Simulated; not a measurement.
The reference is BaTiO$_{3}$ in the cubic perovskite structure (space group Pm-3m, No. 221; a = 3.970 Å).

Levels (PAW): PBEsol (420 eV, without spin-orbit coupling); PBEsol+SOC (420 eV, noncollinear with spin-orbit coupling).

The geometry is relaxed with PBEsol.

| Property | Result |
|---|---|
| PBEsol band gap | 1.82 eV |
| PBEsol gap character | indirect, R → Γ |
| PBEsol width of the top valence band | 0.98 eV |

With PBEsol+SOC at the same geometry, the band gap falls by 0.02 eV to 1.80 eV; the gap character remains indirect, R → Γ; the width of the top valence band is still 0.98 eV.

Single points use the geometry relaxed with PBEsol. Differences between runs with and without spin-orbit coupling are approximate. No phonon test of stability was made. The runs without spin-orbit coupling are not spin-polarised. Many cubic perovskites are stable only at high temperature; tilts and polar distortions were not tested. This is not the structure that BaTiO3 has at room temperature and ambient pressure.
